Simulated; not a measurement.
For GeTe (Fm-3m, No. 225, 2 atoms in the cell; start COD 1539475), LDA (PAW) gives:

```
Item                                   Value
------------------------------  ------------
equilibrium lattice constant a       5.862 Å
cohesive energy                 4.02 eV/atom
band gap                             0.16 eV
```

Question: What does r²SCAN+rVV10 (PAW) give for the same quantities?

Answer: 
- lattice constant a: 5.942 Å (goes up by 1.4 %)
- cohesive energy: 3.30 eV/atom (drops by 0.72 eV/atom)
- band gap: 0.12 eV (decreases by 0.04 eV)

Changes are worked out from the printed values. Both band gaps are read on a 10×10×10 k-mesh; band edges between its points can make the true gaps smaller, so the small change between the two levels is not certain.

Unless a cell is named, each level is at its own relaxed cell (LDA 25.18, r²SCAN+rVV10 26.22 Å³/atom).

Levels without +SOC leave out spin–orbit coupling, which shifts energies and cells of such heavy elements.

Spin–orbit coupling is included only where a level's name says +SOC; with heavier elements it mostly lowers gaps and can invert bands. Density-functional gaps are differences of (generalised) Kohn–Sham levels.

Caveats: the relaxation could not lower the start's symmetry, so the cell can be a saddle point above a distorted one (LDA, r²SCAN+rVV10). The program's density-functional and Hartree–Fock values are scalar-relativistic unless marked +SOC, with PAW data made under PBE.
